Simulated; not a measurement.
**What Li interstitial (started 1.59 Å from the nearest host atom) does to Mo**

The reference is a 12-atom supercell of Mo in the bcc (W type) structure (space group Im-3m, No. 229; a = 3.151 Å) at its relaxed geometry.

Perturbation: a neutral Li interstitial (started 1.59 Å from the nearest host atom), started off the symmetric sites (space group P1), atoms relaxed at fixed cell.

Calculations: Kohn–Sham DFT with the r2SCAN functional, run with PAW and 500 eV plane waves, no spin-orbit coupling, earlier PAW set. Settings: 7×7×5 k-points, 0.05 eV Fermi–Dirac smearing.

```csv
quantity,base,changed,shift
pressure,0.3 GPa,17.0 GPa,+16.64 GPa
largest displacement of a host atom from its site in the perfect cell,–,0.56 Å,–
final site of the added atom,–,14 Mo at 1.92–3.47 Å,–
```

The cell is small, so the values are those of an ordered compound at a high defect concentration; dilute-limit values will differ. The defect relaxed from P1 to a C2/m arrangement; no other starting site is compared here, so it need not be the most stable one. The final runs are not spin-polarised. The defect cell is not spin-polarised.
